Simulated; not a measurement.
```xyz
12
Lattice="4.1333 0.0000 0.0000 -2.0667 3.5795 0.0000 0.0000 0.0000 40.9000" Properties=species:S:1:pos:R:3 pbc="T T T"
I      2.0667     1.1932     7.5003
Mg     0.0000     0.0000     9.1806
I      0.0000     2.3864    10.8606
I      0.0000     2.3864    15.0195
Mg     0.0000     0.0000    16.6986
I      2.0667     1.1932    18.3777
I      2.0667     1.1932    22.5223
Mg     0.0000     0.0000    24.2014
I      0.0000     2.3864    25.8805
I      0.0000     2.3864    30.0394
Mg     0.0000     0.0000    31.7194
I      2.0667     1.1932    33.3997
```

Level of theory: PBE+D3(BJ) (plane waves to 420 eV, PAW). Spin–orbit coupling is left out; PBE gaps are too small against experiment; with elements this heavy it can move edges by tenths of an eV. Its k-point mesh 9×9×1, Fermi–Dirac width 0.01 eV. A dipole correction is on.

Q: Name the layers and their stacking, and give its gap.

A: 4 layers of MgI2, started at antiparallel, no shift (MgI2 octahedral (1T); facing I atop I, which symmetry holds and which is mostly a maximum against sliding).
- step of the vacuum level across the stack (top less bottom): 0.00 eV
- PBE gap over the mesh and listed points off it: 3.46 eV, indirect (lowest direct gap 3.86 eV)
- valence and conduction edges under the vacuum level of the lower face: 6.33 and 2.87 eV
